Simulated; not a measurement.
The parent structure is ZrSe2 in the CdI2 type structure (space group P-3m1, No. 164; a = 3.660 Å, c = 5.841 Å; layered, stacked along the Cartesian z axis; relaxed with 0.1 eV smearing). Axes: x lies along a and z along c of the hexagonal cell.

Level of theory: PBEsol-D3(BJ)/PAW, without spin-orbit coupling.

For the base:

| Property | Value |
|---|---|
| Pressure | 0.0 GPa |

Perturbation: uniaxial strain ε_zz = +2.00 %, all other strain components held at zero, atoms relaxed at fixed cell.

Predict the new largest internal atomic displacement.

The largest internal atomic displacement amounts to 0.025 Å.

What happens to the energy relative to the base?

The energy goes up by 2.1 meV/atom.

What happens to the pressure?

The pressure (mean of the normal stresses, compression positive) goes from zero to -0.6 GPa.

No phonon test of stability was made. The final runs are not spin-polarised.
